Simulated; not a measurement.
**The (110) surface of rock-salt HfC in its 1x1 cell (cut with top plane C + Hf, bottom plane C + Hf), outermost plane spacing 1.64 Å in the ideal cut**

The numbers are results of r2SCAN, at the PBE geometry (plane waves to 500 eV, PAW), not measurements.

Set-up: 14 atoms, C7Hf7, 9.9 Å thick at the start (thin: gaps and levels are the slab's own); mesh 11x8x1; 0.1 eV smearing; dipole correction on; single point; on the structure that PBE left under its start's symmetry; no spin, no spin-orbit, no U.

```
Quantity                                              Value
-----------------------------------  ----------------------
surface energy (mean of both faces)              3.85 J/m^2
work function of the top face                       3.70 eV
cost                                 roughly 5 core-minutes
```
